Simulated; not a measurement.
**Pressure series in LaAlO3**

Consider LaAlO$_{3}$ in the cubic perovskite structure (space group Pm-3m, No. 221; a = 3.812 Å).

Cell and atoms are relaxed at each pressure.

All numbers come from DFT with PBE, PAW potentials and a 420 eV plane-wave cutoff, no spin-orbit coupling, earlier PAW set.

Computed cases, in order: pressure −2 GPa; pressure −1 GPa; 0 GPa (base); pressure 3 GPa; pressure 7 GPa; pressure 15 GPa; pressure 30 GPa; pressure 75 GPa; pressure 100 GPa.

Question: Between which two neighbouring cases does the gap turn between direct and indirect?

Answer: Between pressure 15 GPa (3.63 eV, indirect, R → Γ) and pressure 30 GPa (3.70 eV, direct at Γ). The whole series: pressure −2 GPa: 3.48 eV, indirect, R → Γ; pressure −1 GPa: 3.49 eV, indirect, R → Γ; 0 GPa (base): 3.50 eV, indirect, R → Γ; pressure 3 GPa: 3.53 eV, indirect, R → Γ; pressure 7 GPa: 3.56 eV, indirect, R → Γ; pressure 15 GPa: 3.63 eV, indirect, R → Γ; pressure 30 GPa: 3.70 eV, direct at Γ; pressure 75 GPa: 3.70 eV, direct at Γ; pressure 100 GPa: 3.68 eV, direct at Γ.

Load acts through the strain it causes; cell and atoms are relaxed under it. Whether these cells are dynamically stable was not tested. Competing high-pressure phases were not computed. Many cubic perovskites are stable only at high temperature; tilts and polar distortions were not tested.
